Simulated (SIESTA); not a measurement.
# SIESTA run on AlN (P6_3mc, 4 atoms in the cell): self-consistent single point

Level of theory: GGA PBE, numerical atomic orbitals DZP, PseudoDojo PBE standard norm-conserving potentials (rewritten from UPF to PSML) (SIESTA).

Input:

```
# files in the folder: Al.psml N.psml (PseudoDojo PBE standard)
SystemName  AlN
SystemLabel AlN

NumberOfAtoms                4
NumberOfSpecies              2
%block ChemicalSpeciesLabel
  1 13 Al
  2 7 N
%endblock ChemicalSpeciesLabel
LatticeConstant              3.093237 Ang
%block LatticeVectors
     1.000000000    0.000000000    0.000000000
    -0.499999838    0.866025138    0.000000000
     0.000000000    0.000000000    1.603584853
%endblock LatticeVectors
AtomicCoordinatesFormat      ScaledCartesian
%block AtomicCoordinatesAndAtomicSpecies
     0.500000554    0.288674757    0.800653881  1
    -0.000000392    0.577350381    1.602446308  1
     0.500000554    0.288674757    1.412293216  2
    -0.000000392    0.577350381    0.610500789  2
%endblock AtomicCoordinatesAndAtomicSpecies

XC.functional                GGA
XC.authors                   PBE
PAO.BasisSize                DZP
PAO.EnergyShift              0.01 Ry
MeshCutoff                   300 Ry
%block kgrid.MonkhorstPack
    6   0   0  0.0
    0   6   0  0.0
    0   0   4  0.0
%endblock kgrid.MonkhorstPack
OccupationFunction           FD
ElectronicTemperature        20.0 meV

MaxSCFIterations             150
SCF.Mixer.Method             Broyden
SCF.Mixer.Weight             0.1
SCF.Mixer.History            8
SCF.DM.Tolerance             1.0E-04
Diag.ParallelOverK           true
WriteForces                  true
```

Output (repeated stretches shortened):

```
reinit: Reading from file input.fdf

reinit: System Name: AlN
reinit: System Label: AlN

coor:   Atomic-coordinates input format  =     Cartesian coordinates
coor:                                          (in units of alat)

siesta: Atomic coordinates (Bohr) and species
siesta:      2.92269   1.68741   4.68012  1        1
siesta:     -0.00000   3.37483   9.36689  1        2
siesta:      2.92269   1.68741   8.25538  2        3
siesta:     -0.00000   3.37483   3.56860  2        4

siesta: System type = bulk

initatomlists: Number of atoms, orbitals, and projectors:      4    52    52

siesta: ******************** Simulation parameters ****************************
redata: Spin configuration                          = none
redata: Time-Reversal Symmetry                      = T
redata: Number of Atomic Species                    =        2
redata: Mesh Cutoff                                 =   300.0000 Ry
redata: Net charge of the system                    =     0.0000 |e|
redata: Min. number of SCF Iter                     =        0
redata: Max. number of SCF Iter                     =      150
redata: SCF convergence failure will abort job
redata: SCF mix quantity                            = Hamiltonian
redata: Mix DM or H after convergence               =   F
redata: Recompute H after scf cycle                 =   F
redata: Mix DM in first SCF step                    =   T
redata: No kicks to SCF
redata: DM Mixing Weight for Kicks                  =     0.5000
redata: Require Harris convergence for SCF          =   F
redata: Harris energy tolerance for SCF             =     0.000100 eV
redata: Require DM convergence for SCF              =   T
redata: DM tolerance for SCF                        =     0.000100
redata: Require EDM convergence for SCF             =   F
redata: EDM tolerance for SCF                       =     0.001000 eV
redata: Require H convergence for SCF               =   T
redata: Hamiltonian tolerance for SCF               =     0.001000 eV
redata: Require (free) Energy convergence for SCF   =   F
redata: (free) Energy tolerance for SCF             =     0.000100 eV
redata: Using DFT-D3 dispersion                     =   F
redata: Using Saved Data (generic)                  =   F
redata: Method of Calculation                       = Diagonalization
redata: Electronic Temperature                      =   232.0904 K
redata: Number of TDED substeps                     =        3
redata: Dynamics option                             = Single-point calculation
redata: Save all siesta data in one NC              =   F
redata: ***********************************************************************

%block SCF.Mixers
  Broyden
%endblock SCF.Mixers

%block SCF.Mixer.Broyden
  # Mixing method
  method broyden

  # Mixing options
  weight 0.1000
  weight.linear 0.1000
  weight.prime 0.1000
  history 8
%endblock SCF.Mixer.Broyden

DM_history_depth set to one: no extrapolation allowed by default for geometry relaxation
Size of DM history Fstack: 1
Total number of electrons:    16.000000
Total ionic charge:    16.000000

* ProcessorY, Blocksize:    1  53

* Orbital distribution balance (max,min):    52    52

k-point displ. along   1 input, could be:     0.00    0.50
k-point displ. along   2 input, could be:     0.00    0.50
k-point displ. along   3 input, could be:     0.00    0.50
 Kpoints in:           96 . Kpoints trimmed:           89

siesta: k-grid: Number of k-points = 89
siesta: k-points from Monkhorst-Pack grid
siesta: k-cutoff (effective) =     9.280 Ang
siesta: k-point supercell and displacements
siesta: k-grid:     6     0     0      0.000
siesta: k-grid:     0     6     0      0.000
siesta: k-grid:     0     0     4      0.000

diag: Algorithm                                     = D&C
diag: Parallel over k                               =   F
diag: Use parallel 2D distribution                  =   F
diag: Parallel block-size                           = 53
diag: Parallel distribution                         =     1 x     1
diag: Used triangular part                          = Lower
diag: Absolute tolerance                            =  0.100E-15
diag: Orthogonalization factor                      =  0.100E-05
diag: Memory factor                                 =  1.0000

superc: Internal auxiliary supercell:     7 x     7 x     5  =     245
superc: Number of atoms, orbitals, and projectors:    980  12740  12740

                        Single-point calculation

superc: Internal auxiliary supercell:     7 x     7 x     5  =     245
superc: Number of atoms, orbitals, and projectors:    980  12740  12740

outcell: Unit cell vectors (Ang):
        3.093237    0.000000    0.000000
       -1.546618    2.678821    0.000000
        0.000000    0.000000    4.960268

outcell: Cell vector modules (Ang)   :    3.093237    3.093236    4.960268
outcell: Cell angles (23,13,12) (deg):     90.0000     90.0000    120.0000
outcell: Cell volume (Ang**3)        :     41.1019
new_DM -- step:     1
Initializing Density Matrix...

Attempting to read DM from file... Failed...
DM filled with atomic data:

InitMesh: MESH = 30 x 30 x 54 = 48600
InitMesh: Mesh cutoff (required, used) =   300.000   327.551 Ry

stepf: Fermi-Dirac step function

        iscf     Eharris(eV)        E_KS(eV)     FreeEng(eV)     dDmax    Ef(eV) dHmax(eV)
   scf:    1     -677.708308     -691.496347     -691.496347  1.546044 -6.405028  7.639604
   scf:    2     -694.823502     -693.239356     -693.239356  0.033001 -6.016136  5.684481
   scf:    3     -696.133987     -695.377289     -695.377289  0.097949 -4.940332  0.076607
   scf:    4     -695.378328     -695.377834     -695.377834  0.001234 -4.940662  0.052618
   scf:    5     -695.379091     -695.378601     -695.378601  0.010176 -4.897659  0.004708
   scf:    6     -695.378609     -695.378606     -695.378606  0.000756 -4.894818  0.000678
   scf:    7     -695.378607     -695.378607     -695.378607  0.000015 -4.894809  0.000597

SCF Convergence by DM+H criterion
max |DM_out - DM_in|         :     0.0000147829
max |H_out - H_in|      (eV) :     0.0005970212
SCF cycle converged after 7 iterations

Using DM_out to compute the final energy and forces

siesta: E_KS(eV) =             -695.3786

siesta: E_KS - E_eggbox =      -695.3786

siesta: Atomic forces (eV/Ang):
     1    0.000018   -0.000006   -0.020486
     2   -0.000018    0.000006   -0.020486
     3    0.000057   -0.000028    0.020034
     4   -0.000057    0.000028    0.020034
   Tot    0.000000   -0.000000   -0.000904
   Max    0.020486
   Res    0.011698    sqrt( Sum f_i^2 / 3N )
   Max    0.020486    constrained

Stress tensor Voigt[x,y,z,yz,xz,xy] (kbar):      -94.41      -94.41      -91.24       -0.00        0.00       -0.00
(Free)E + p*V (eV/cell)     -692.9837
Target enthalpy (eV/cell)     -695.3786

siesta: Program's energy decomposition (eV):
siesta: Ebs     =      -203.675029
siesta: Eions   =      1191.183113
siesta: Ena     =       319.080155
siesta: Ekin    =       446.430635
siesta: Enl     =       -34.229541
siesta: Eso     =         0.000000
siesta: Edftu   =         0.000000
siesta: DEna    =        -5.557355
siesta: DUscf   =         1.788389
siesta: DUext   =         0.000000
siesta: Ex      =      -211.420804
siesta: Ec      =       -20.286972
siesta: Exc     =      -231.707776
siesta: Eharris =      -695.378607
siesta: Etot    =      -695.378607
siesta: FreeEng =      -695.378607

siesta: Stress tensor (static) (eV/Ang**3):
siesta:    -0.058925   -0.000001    0.000000
siesta:    -0.000001   -0.058927   -0.000000
siesta:     0.000000   -0.000000   -0.056950

siesta: Cell volume =         41.101913 Ang**3

siesta: Pressure (static):
siesta:                Solid            Molecule  Units
siesta:           0.00063461          0.00063670  Ry/Bohr**3
siesta:           0.05826744          0.05845956  eV/Ang**3
siesta:          93.35473550         93.66253880  kBar
```

The run converged in 7 iterations.

The starting cell comes from a database of computed structures (which also holds hypothetical and non-ambient phases and stackings), without a prior relaxation at this level. Its lattice was rescaled by a random factor within 2.5 % of one. Values carry the incompleteness of an atom-centred basis. With a pressure of about 9 GPa the cell is away from its equilibrium volume at this level.

Cost on one core of a shared machine: roughly 60 s.
